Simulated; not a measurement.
Start of a relaxation of (GaP)5/(GaAs)7 zinc blende (111) superlattice on GaP:

```
CELL_PARAMETERS angstrom
      3.89351     0.00000     0.00000
     -1.94675     3.37188     0.00000
      0.00000     0.00000    39.79341
ATOMIC_POSITIONS crystal
  Ga 0.00000 0.00000 0.00000
  P  0.00000 0.00000 0.05991
  Ga 0.33333 0.66667 0.07988
  P  0.33333 0.66667 0.13980
  Ga 0.66667 0.33333 0.15977
  P  0.66667 0.33333 0.21968
  Ga 0.00000 0.00000 0.23965
  P  0.00000 0.00000 0.29956
  Ga 0.33333 0.66667 0.31953
  P  0.33333 0.66667 0.37944
  Ga 0.66667 0.33333 0.39941
  As 0.66667 0.33333 0.46376
  Ga 0.00000 0.00000 0.48521
  As 0.00000 0.00000 0.54956
  Ga 0.33333 0.66667 0.57101
  As 0.33333 0.66667 0.63536
  Ga 0.66667 0.33333 0.65681
  As 0.66667 0.33333 0.72116
  Ga 0.00000 0.00000 0.74261
  As 0.00000 0.00000 0.80695
  Ga 0.33333 0.66667 0.82840
  As 0.33333 0.66667 0.89275
  Ga 0.66667 0.33333 0.91420
  As 0.66667 0.33333 0.97855
```

The numbers are results of PBE (plane waves to 420 eV, PAW), not measurements. No spin–orbit coupling. Its k-point mesh 9×9×1, Fermi–Dirac width 0.01 eV.

Held fixed: cell quantities a, b, angles; free forces relaxed under 0.02 eV/Å.

### Question
What does it relax into, and how much energy is released?

### Answer
The energy falls by 0.158 eV, and the end has space group P3m1, which the start had and the run cannot lower.

```
CELL_PARAMETERS angstrom
      3.89351     0.00000     0.00000
     -1.94675     3.37188     0.00000
      0.00000     0.00000    39.54047
ATOMIC_POSITIONS crystal
  Ga 0.00000 0.00000 0.99912
  P  0.00000 0.00000 0.05936
  Ga 0.33333 0.66667 0.07943
  P  0.33333 0.66667 0.13980
  Ga 0.66667 0.33333 0.15987
  P  0.66667 0.33333 0.22023
  Ga 0.00000 0.00000 0.24028
  P  0.00000 0.00000 0.30064
  Ga 0.33333 0.66667 0.32070
  P  0.33333 0.66667 0.38110
  Ga 0.66667 0.33333 0.40111
  As 0.66667 0.33333 0.46382
  Ga 0.00000 0.00000 0.48662
  As 0.00000 0.00000 0.54919
  Ga 0.33333 0.66667 0.57202
  As 0.33333 0.66667 0.63462
  Ga 0.66667 0.33333 0.65745
  As 0.66667 0.33333 0.72005
  Ga 0.00000 0.00000 0.74289
  As 0.00000 0.00000 0.80548
  Ga 0.33333 0.66667 0.82831
  As 0.33333 0.66667 0.89090
  Ga 0.66667 0.33333 0.91372
  As 0.66667 0.33333 0.97626
```
